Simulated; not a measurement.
Input and output of a relaxation of cell and atoms for VOs (Pm-3m, 2 atoms in the cell).

Level of theory: LDA (PW92), default PAW files made with PBE (plane waves).

The change in words: atoms on their sites; basis.ecutwfc: 30.9 Ry → 21.7 Ry; relax: default → cell and atoms. Reference geometry:
```yaml
crystal:
  lattice:
    - [3.00149, 0.00000, 0.00000]
    - [0.00000, 3.00149, 0.00000]
    - [0.00000, 0.00000, 3.00149]
  atoms:
    - { symbol: V, position: [0.00000, 0.00000, 0.01666], spin: 2.0 }
    - { symbol: Os, position: [0.50000, 0.50000, 0.50000] }
```
(The spins are starting values, not results.)

Reference input (self-consistent single point, DFT, LDA (PW92), plane waves, default PAW files made with PBE): basis.ecutwfc = 30.9 Ry; kpoints.mp_grid.grid = 9 9 9; hamiltonian.xc = lda; hamiltonian.pseudopotentials = {kind: paw} (the program's default PAW files); magnetization.spin_polarized = true; scf.occupations.method = fermi_dirac; scf.occupations.width = 0.0073 Ry. This run's input differs from it in these lines:

Input:
```diff
@@ -7,6 +7,6 @@
   atoms:
-    - { symbol: V, position_ang: [0.000000, 0.000000, 0.049999], spin: 2.0 }
+    - { symbol: V, position_ang: [0.000000, 0.000000, 0.000000], spin: 2.0 }
     - { symbol: Os, position_ang: [1.500744, 1.500744, 1.500744] }
 basis:
-  ecutwfc: 30.9 Ry
+  ecutwfc: 21.7 Ry
 kpoints:
@@ -20,2 +20,4 @@
   occupations: { method: fermi_dirac, width: 0.0073 Ry }
+relax:
+  cell: {}
 output:
```

Output, abridged:

```
   [... SCF lines of the steps left out ...]
relax step   1: F+E_penalty+E_count = -13978.96104049 eV  Δ(F+E_penalty+E_count) = +0.000e0 eV  max|allowed force component| = 3.031e-29 eV/Å  Δτ_max = 0.0000 Å  P = -10.040 GPa  Ω = 27.040 Å³  (14 SCF iters, dr2 threshold 1.00e-7 eV, accepted)
relax step   2: F+E_penalty+E_count = -13979.14576107 eV  Δ(F+E_penalty+E_count) = -1.847e-1 eV  max|allowed force component| = 8.086e-30 eV/Å  Δτ_max = 0.0000 Å  P = +19.028 GPa  Ω = 25.398 Å³  energy of the carried Pulay correction = +2.260e-1 eV  [...]
   [... lines left out ...]
relax step  12: F+E_penalty+E_count = -13978.98847975 eV  Δ(F+E_penalty+E_count) = -5.276e-4 eV  max|allowed force component| = 7.363e-30 eV/Å  Δτ_max = 0.0000 Å  P = -0.003 GPa  Ω = 26.174 Å³  energy of the carried Pulay correction = +5.270e-4 eV  [...]
relax step  13: F+E_penalty+E_count = -13978.98847975 eV  Δ(F+E_penalty+E_count) = -6.403e-10 eV  max|allowed force component| = 2.104e-29 eV/Å  Δτ_max = 0.0000 Å  P = -0.009 GPa  Ω = 26.174 Å³  stress off target by 8.57e-3 GPa  SCF on the basis [...]
basis re-selected at this cell: Δ(F+E_penalty+E_count) = -6.403e-10 eV, ΔP = -0.006 GPa vs the last step
the relaxation is at rest under the 48 symmetry operations that the run kept from its start: a minimum is not shown …
the relaxation's final electronic state is not compared with the one that a single-point calculation of its input finds at the relaxed geometry …
   [... lines left out ...]
Absolute magnetization: 0.0000 μB (∫|ρ↑−ρ↓|, with the PAW one-centre terms)
Free energy (F): -13978.988480 eV
Fermi energy:    22.782268 eV
  cell:  # Å, volume = 26.1742 Å³
   [... lines left out ...]
    - [2.9690986809248185, 1.1736135598609718e-34, 2.0111924679668794e-34]
    - [7.593380041151758e-34, 2.9690986809248185, -1.6049416203226965e-35]
    - [-1.198690772678514e-34, -1.6049416203226965e-35, 2.9690986809248185]
  atoms:
    - { symbol: V, position: [-3.373851338885462e-47, 6.255682690850128e-47, -8.358640704445966e-49] }
    - { symbol: Os, position: [0.49999999999999994, 0.49999999999999994, 0.49999999999999994] }
```

The run converged.  The full log also holds: “iter 10 did not close the SCF: its close was put off for a magnetic moment that had not settled (scf_convergence_deferred on its scf_iter line)”.

Summary of the result:
| Item | Value |
|---|---|
| Free energy E − TS (on the zero of these files) | -13978.9885 eV |
| Fermi level (on the code's own zero) | 22.78 eV |
| Pressure | -0.01 GPa |
| Size of the cell's spin moment | 0.00 μB |
| Final cell | a = b = c = 2.969 Å, α = β = γ = 90.00° |
| Final volume per atom | 13.09 Å³ |
| Relaxation steps | 13 |

The starting cell comes from a database of computed structures (which also holds hypothetical and non-ambient phases and stackings), without a prior relaxation at this level. Its lattice was rescaled by up to half a per cent. The starting moments vanished: the run ended non-magnetic, which need not be the lowest state. The program warned that a starting moment was not kept. The relaxation keeps the symmetry of its start, so its end need not be a minimum. The program's pressure includes its estimate of the finite-basis (Pulay) stress. Without the estimate this run gives -22.16 GPa. The cutoff lies below the one recommended for these files.
